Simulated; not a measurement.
Step 2 of the relaxation of P on the Si site in alpha quartz, charge −1: positions (Å) and forces (eV/Å). The numbers are results of PBE, PAW (plane waves to 420 eV), not measurements. 2×2×2 Γ-centred k-points, no spin polarisation. The relaxation began from the geometry relaxed at the charge before, with small random moves. Other starts of this defect can end lower.

```
72
Lattice="10.0423 0.0000 0.0000 -5.0211 8.6968 0.0000 0.0000 0.0000 11.0190" Properties=species:S:1:pos:R:3:forces:R:3 pbc="T T T"
P     -1.2133     2.0681     1.8224    0.4276    1.1140    1.0996
Si     2.4006    -0.0199     3.6780   -0.2474    0.3500    0.0752
Si     1.3218     2.2769    -0.0067   -0.2744    0.9121    0.2861
O     -1.1215     3.2245     2.9630   -0.0792   -0.3553   -0.3813
O      0.2027     1.8422     1.1901    0.7269   -0.3388   -0.3161
O      1.4172     1.0943     4.3918    0.4234   -0.7428   -0.5468
O      0.8263     3.6353     4.7626    1.0693   -1.0678    1.3760
O      3.3477     0.6856     2.5481   -0.1795   -0.2533    0.2201
O      2.7407     2.5585     0.7318    0.2172   -0.0077    0.0409
Si    -1.1961     2.0761     7.3489    0.0030   -0.0602    0.0414
Si     2.3697     0.0035     9.1885    0.2451   -0.0467   -0.1278
Si     1.3222     2.2461     5.5154   -0.2787    0.7132   -0.0223
O     -1.0704     3.2397     8.4850   -0.0698   -0.0555   -0.0673
O      0.2483     1.7939     6.6503   -0.0275    0.0484    0.0432
O      1.4133     1.1237     9.8891   -0.0859   -0.2495   -0.2838
O      0.8048     3.6974    10.3716   -0.0858   -0.2306   -0.2841
O      3.3258     0.6827     8.0517   -0.0700   -0.1475    0.1038
O      2.7599     2.5381     6.2125    0.0051    0.0777   -0.0617
Si    -3.6986     6.4021     1.8326    0.0251    0.0210    0.1068
Si    -0.0982     4.3344     3.6924   -1.1231    0.8213   -0.9713
Si    -1.2065     6.6338    -0.0099    0.1088   -0.2122   -0.0099
O     -3.5784     7.5672     2.9694    0.0512    0.0199    0.0019
O     -2.2609     6.1267     1.1243   -0.0033    0.0229    0.0335
O     -1.0926     5.4403     4.3853    0.1780   -0.1438   -0.0657
O     -1.6654     7.9943     4.8052   -0.0657    0.1057    0.0040
O      0.8257     5.0330     2.5467    0.0797    0.3104   -0.2316
O      0.2438     6.8994     0.6814   -0.1057    0.0368   -0.0273
Si    -3.7059     6.4256     7.3443   -0.0748    0.0101    0.1278
Si    -0.1228     4.3625     9.1769    0.2910   -0.1782    0.4578
Si    -1.1933     6.6098     5.5177    0.0577   -0.0698   -0.0369
O     -3.5998     7.5857     8.4852   -0.0657   -0.0377    0.0202
O     -2.2624     6.1564     6.6602    0.1619   -0.0244   -0.0548
O     -1.0819     5.4879     9.8563   -0.0580    0.0535   -0.0316
O     -1.7099     8.0175    10.3328   -0.0944    0.2041   -0.0850
O      0.8497     5.0232     8.0502    0.0559    0.0598   -0.0697
O      0.2549     6.8735     6.2099    0.0102    0.0429   -0.0195
Si     3.8213     2.0744     1.8610    0.0935    0.0848   -0.2411
Si     7.3813    -0.0060     3.7040    0.1679    0.7665   -0.4803
Si     6.3132     2.2919     0.0129    0.2627   -0.7209   -0.6542
O      3.9489     3.2349     2.9928    0.0202    0.1170    0.0896
O      5.2687     1.7848     1.1444   -0.1240    0.0952    0.1875
O      6.4377     1.1594     4.3466    0.1392   -0.4005   -0.1328
O      5.8415     3.6786     4.8346   -0.0926    0.2256   -0.0430
O      8.3994     0.7555     2.5328   -0.5310   -1.0511    0.5381
O      7.8329     2.5507     0.7176   -0.7686    0.3044   -0.6435
Si     3.8255     2.0582     7.3478    0.1943    0.0826    0.0361
Si     7.4200    -0.0025     9.1815   -0.1127   -0.1099    0.2399
Si     6.3314     2.2900     5.5197   -0.0346    0.0088   -0.0119
O      3.9627     3.2192     8.4848   -0.0746    0.0313   -0.0005
O      5.2718     1.7832     6.6463   -0.1325   -0.0225    0.0942
O      6.4536     1.1067     9.8864    0.0372    0.3017    0.4187
O      5.8790     3.6698    10.3060   -0.1322    0.2968   -0.0183
O      8.3622     0.6887     8.0525    0.1200    0.0256   -0.0912
O      7.7781     2.5463     6.2109    0.1076    0.0492    0.0572
Si     1.3045     6.4218     1.8139    0.0445   -0.3189    0.3343
Si     4.9050     4.3592     3.6846    0.0984   -0.1846   -0.0275
Si     3.8294     6.6139    -0.0015   -0.0276   -0.3090    0.1704
O      1.4438     7.6027     2.9433   -0.2506   -0.2143   -0.1375
O      2.7485     6.1426     1.1234    0.0326   -0.0439    0.0532
O      3.9529     5.4869     4.3671   -0.0152   -0.0802   -0.1225
O      3.3501     8.0345     4.7969    0.1806   -0.2296    0.3981
O      5.8634     5.0183     2.5398   -0.0577   -0.0290    0.0498
O      5.2679     6.8781     0.7094    0.0082    0.0310   -0.0506
Si     1.3286     6.4156     7.3483   -0.1254   -0.0558    0.0263
Si     4.9057     4.3506     9.1758    0.0361   -0.1036   -0.0287
Si     3.8377     6.6392     5.5054   -0.1467    0.1208    0.1676
O      1.4352     7.5822     8.4770    0.0442    0.0530    0.0632
O      2.7696     6.1584     6.6430    0.1561   -0.0149   -0.1062
O      3.9426     5.4499     9.8859    0.0463   -0.0900   -0.0622
O      3.3494     7.9774    10.3104   -0.2482    0.6571   -0.3712
O      5.8411     5.0394     8.0327   -0.0346   -0.0507    0.0552
O      5.2794     6.9059     6.2047   -0.0274    0.0771   -0.0994
```

The cell's energy here lies 3.55 eV above the relaxed end, reached after 21 steps.
